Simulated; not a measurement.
Input and output of a self-consistent single point for YCuSi2Ni (I-4m2, 5 atoms in the cell) (unnamed code).

Method: PBEsol, PAW files made with PBE (plane waves; the unnamed code).

```
YCuSi2Ni
1.0
   -2.03085     2.03085     5.00370
    2.03085    -2.03085     5.00370
    2.03085     2.03085    -5.00370
Y Si Cu Ni
1 2 1 1
Direct
  0.00000   0.00000   0.00000
  0.62208   0.62208   0.00000
  0.37792   0.37792   0.00000
  0.25000   0.75000   0.50000
  0.75000   0.25000   0.50000
```

Reference input (self-consistent single point, DFT, LDA (PW92), plane waves, PAW files made with PBE): basis.ecutwfc = 420 eV; kpoints.mp_grid.grid = 9 9 9; hamiltonian.xc = lda; hamiltonian.pseudopotentials = {kind: paw} (the program's default PAW files); scf.occupations.method = gaussian; scf.occupations.width = 0.272 eV. This run's input differs from it in these lines:

Unnamed-code input:
```diff
@@ -17,3 +17,3 @@
 hamiltonian:
-  xc: lda
+  xc: pbesol
   pseudopotentials: { paw: { folder: ./paw }, kind: paw }
```

Output (repeated stretches shortened):

```
SCF iter   1: F=—  HF=-17446.078660 eV  |F-HF|=—  |Δ(HF+E_count)|=         —  Δρ=5.85e-1  dr2=2.43e2  ethr=3.10e-3  ⟨swp⟩=5.6  Hψ=9767  notcnv=0
all-band conjugate gradients solve this SCF's bands
preconditioner: auto → Kerker (q_TF=auto, 2.557 Å⁻¹)
SCF iter   2: F=—  HF=-17438.766697 eV  |F-HF|=—  |Δ(HF+E_count)|=    7.31e0  Δρ=2.57e-1  dr2=5.23e1  ethr=3.10e-3  ⟨swp⟩=2.1  Hψ=5708  notcnv=0  defer=3
   [... lines left out ...]
SCF iter  10: F=—  HF=-17435.511596 eV  |F-HF|=—  |Δ(HF+E_count)|=   1.07e-5  Δρ=8.02e-5  dr2=5.29e-6  ethr=5.06e-8  ⟨swp⟩=1.1  Hψ=2580  notcnv=0  defer=70
SCF iter  11: F=—  HF=-17435.511595 eV  |F-HF|=—  |Δ(HF+E_count)|=   7.79e-7  Δρ=3.38e-5  dr2=8.64e-7  ethr=9.44e-9  ⟨swp⟩=1.2  Hψ=2724  notcnv=0  defer=70
SCF iter  12: F=—  HF=-17435.511595 eV  |F-HF|=—  |Δ(HF+E_count)|=   1.01e-7  Δρ=1.61e-5  dr2=1.56e-7  ethr=1.54e-9  ⟨swp⟩=2.0  Hψ=3663  notcnv=0  defer=70
SCF iter  13: F=-17435.511595 eV  HF=-17435.511595 eV  |F-HF|=1.70e-9  |Δ(HF+E_count)|=   1.81e-8  Δρ=2.56e-6  dr2=4.03e-9  ethr=1.79e-10  ⟨swp⟩=10.0  Hψ=10272  notcnv=0
SCF 1 converged in 13 iterations: F = -17435.511595 eV  dr2 = 4.03e-9
Free energy (F): -17435.511595 eV
Internal energy: -17435.433823 eV  (E = F + TS)
E sigma→0 (E₀):  -17435.472709 eV
Entropy (-TS):   -0.077772 eV (-15.554 meV/atom)
Fermi energy:    11.762329 eV
--- Forces (eV/Å), atoms counted from 1 ---
  atom   1  Y      0.00000000     0.00000000     0.00000000
  atom   2  Si    -0.00000000     0.00000000     0.29442100
  atom   3  Si     0.00000000     0.00000000    -0.29442100
  atom   4  Cu     0.00000000     0.00000000     0.00000000
  atom   5  Ni    -0.00000000     0.00000000     0.00000000
--- Stress (GPa, compression-positive) ---
      -11.601743       0.000000       0.000000
        0.000000     -11.601743       0.000000
        0.000000       0.000000     -11.821077
  P = ⅓ Tr σ = -11.6749 GPa (-116.749 kbar)
  The stress holds the Pulay correction. Without it, at fixed plane waves, as pw.x and ABINIT print it: P = -11.7020 GPa
```

The run converged in 13 iterations. Against the reference run the pressure goes from -14.81 to -11.67 GPa and the largest force goes from 0.422 to 0.294 eV/Å.

The starting cell comes from a database of computed structures (which also holds hypothetical and non-ambient phases and stackings), without a prior relaxation at this level. Its lattice was rescaled by a random factor within 2.5 % of one. Spin polarisation is off. With a pressure of about -12 GPa the cell is away from its equilibrium volume at this level. The unnamed code's pressure includes its estimate of the finite-basis (Pulay) stress.
